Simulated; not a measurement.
```yaml
crystal:
  lattice:
    - [0.00030, 5.29444, 5.29119]
    - [5.29152, 0.00013, 5.29135]
    - [5.27299, 5.27616, 0.01870]
  atoms:
    - { symbol: Zr, position: [0.99653, 0.99991, 0.99433] }
    - { symbol: Zr, position: [0.00220, 0.00566, 0.48154] }
    - { symbol: Zr, position: [0.99655, 0.50428, 0.99433] }
    - { symbol: Ce, position: [0.99481, 0.49995, 0.50033] }
    - { symbol: Zr, position: [0.50021, 0.00013, 0.99459] }
    - { symbol: Ce, position: [0.49652, 0.99822, 0.50032] }
    - { symbol: Zr, position: [0.49361, 0.49709, 0.00730] }
    - { symbol: Ce, position: [0.49653, 0.49998, 0.50033] }
    - { symbol: O, position: [0.11297, 0.11424, 0.15365] }
    - { symbol: O, position: [0.09893, 0.10325, 0.62708] }
    - { symbol: O, position: [0.16015, 0.61963, 0.09555] }
    - { symbol: O, position: [0.09890, 0.66580, 0.62710] }
    - { symbol: O, position: [0.61597, 0.16368, 0.09455] }
    - { symbol: O, position: [0.66228, 0.10240, 0.62792] }
    - { symbol: O, position: [0.61602, 0.62084, 0.09452] }
    - { symbol: O, position: [0.60957, 0.61228, 0.66094] }
    - { symbol: O, position: [0.36659, 0.36968, 0.38913] }
    - { symbol: O, position: [0.34943, 0.35383, 0.86998] }
    - { symbol: O, position: [0.39997, 0.87239, 0.35028] }
    - { symbol: O, position: [0.34940, 0.92177, 0.87004] }
    - { symbol: O, position: [0.86920, 0.40304, 0.34946] }
    - { symbol: O, position: [0.91814, 0.35285, 0.87118] }
    - { symbol: O, position: [0.86922, 0.87336, 0.34942] }
    - { symbol: O, position: [0.84748, 0.85020, 0.94720] }
```

Method: PBE (plane waves to 420 eV, PAW). No spin–orbit coupling; the runs are not spin-polarised; PBE gaps are too small against experiment; cerium has no Hubbard term. Its k-point mesh 4×4×4, Fermi–Dirac width 0.01 eV.

Problem. Give the composition and order of this alloy cell, and its volume, bond lengths and gap.

Solution. A 24-atom cell of (Ce,Zr)O2 started in the fluorite structure, site fractions Ce 0.375, Zr 0.625, short-range order -0.07 among the nearest mixed sites of the first mixed sublattice (0 is random, a negative value favours unlike neighbours), space group Cm at the end.
| Item | Result |
|---|---|
| volume per atom | 12.29 Å³ |
| O–Zr bonds (within 1.22 times the sum of covalent radii) | 2.265 Å on average, from 1.993 to 2.831 (40) |
| Ce–O bonds (within 1.22 times the sum of covalent radii) | 2.353 Å on average, from 2.267 to 2.475 (24) |
| check of the structure type | not passed: over a tenth of the atoms count other neighbours than the ideal type within 1.2 times their shortest bond (scaled by covalent radii), so no mixing enthalpy is given |
| PBE gap over the mesh and listed points off it | 1.79 eV |
